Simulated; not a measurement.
Band offset of CdS/CdSe (001) on CdS by the potential line-up, from a (001) superlattice of 10 double layers of CdS and 10 of CdSe (both in the zinc blende type), in-plane lattice that of CdS; the cell holds Cd20S10Se10 (CdS and CdSe held in this type, which need not be the stable form). Offsets are the edge of CdSe less that of CdS.

Values marked by level come from PBE (plane waves to 420 eV, PAW); HSE06 (plane waves to 420 eV, PAW). Geometries and values that name no level are of the first. Spin–orbit coupling is left out; PBE gaps are too small against experiment. Its k-point mesh 6×6×1, Fermi–Dirac width 0.01 eV. HSE06 ran on meshes of its own (5×5×4, 5×5×3); its edges and gaps are taken over the mesh and over extra points off it, mostly where PBE has its edges.

| quantity (eV) | CdS | CdSe |
|---|---|---|
| valence edge over the bulk's mean potential (HSE06) | 0.264 | 0.124 |
| conduction edge over the same (HSE06) | 2.308 | 1.457 |

In the superlattice the mean electrostatic potential energy in CdSe lies +0.655 eV against that in CdS (PBE).

Task: Work out the offsets and the type of alignment.

Result: Valence: 0.124 − (0.264) + (+0.655) = +0.515 eV. Conduction: 1.457 − (2.308) + (+0.655) = -0.196 eV. The junction is type I (straddling).
